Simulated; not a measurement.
HfNi2 (Fd-3m), PBEsol, DFPT electron-phonon coupling, linearised Boltzmann equation: phonon-limited resistivity 66.4 μΩ·cm at 300 K, 87.7 μΩ·cm at 400 K, current-weighted mean free path 2.6 nm, Drude plasma energy 3.22 eV.

Estimate the resistivity of a 40 nm square wire with diffuse walls from ρ ≈ ρ₀(1 + 3ℓ/4d).

1 + 0.75 × 2.6/40 = 1.05, so ρ ≈ 69.6 μΩ·cm and a line 1 μm long has 435 Ω. The formula is the free-electron limit for d well above ℓ; grain boundaries add to it.

Estimate the electronic thermal conductivity at 300 K by the Wiedemann-Franz law (L₀ = 2.44×10⁻⁸ W·Ω/K²).

L₀T/ρ = 2.44×10⁻⁸ × 300/(66.4×10⁻⁸) = 11.0 W/(m·K). Inelastic scattering puts the true Lorenz number somewhat under L₀ near and below the Debye temperature.

What temperature coefficient of resistance follows, and how does it compare with 1/T?

(ρ₄₀₀ − ρ₃₀₀)/(100 K × ρ₃₀₀) = 3.21×10⁻³ K⁻¹, against 1/T = 3.33×10⁻³ K⁻¹ for a resistivity proportional to T. Impurities would add a constant and lower it.

A metal at this level (no band gap). Only scattering by harmonic phonons is included (no impurities, grain boundaries, electron-electron scattering or thermal expansion). Spin-orbit coupling is left out, which matters with elements this heavy. The squared frequency of the phonon mode least converged on the k mesh is uncertain by about 24 %. Halving the electron mesh (20x20x20) moves the resistivity by up to 2 % at 300 K, the mean free path by up to 9 %. Smearing 0.20 eV; phonons on a 4x4x4 q mesh, which this run doesn't test.

Formula and space group known from diffraction (Crystallography Open Database), not checked to be the room-temperature form: HfNi2 (Fd-3m). Treated as nonmagnetic (a ferromagnetic start lost its moment, other orders weren't tried): HfNi2 (Fd-3m).
